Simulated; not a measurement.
The reference is MoSi2 (space group I4/mmm, No. 139; a = 3.174 Å, c = 7.779 Å; relaxed with 0.1 eV smearing). Axes: x, y, z lie along a, b, c of the conventional cell.

Computed with an electronic-structure code, LDA, PAW, cutoff 420 eV, no spin-orbit coupling.

Before the change:

| Property | Value |
|---|---|
| Shortest interatomic distance | 2.564 Å |
| Band gap | zero |

The change: the cell is compressed by 3.00 % along x with no lateral relaxation, atoms relaxed at fixed cell.

### Question
Estimate the effect on the energy relative to the base, stress, shortest interatomic distance and band gap.

### Answer
The energy grows by 16 meV/atom; the stress (xx, yy, zz, yz, xz, xy; compression positive) amounts to (13.8, 4.2, 3.4, 0.0, 0.0, 0.0) GPa; the shortest interatomic distance falls by 0.0065 Å to 2.557 Å; the band gap is still zero.

The cells carry an imposed strain or load. Whether these cells are dynamically stable was not tested. The final runs are not spin-polarised.
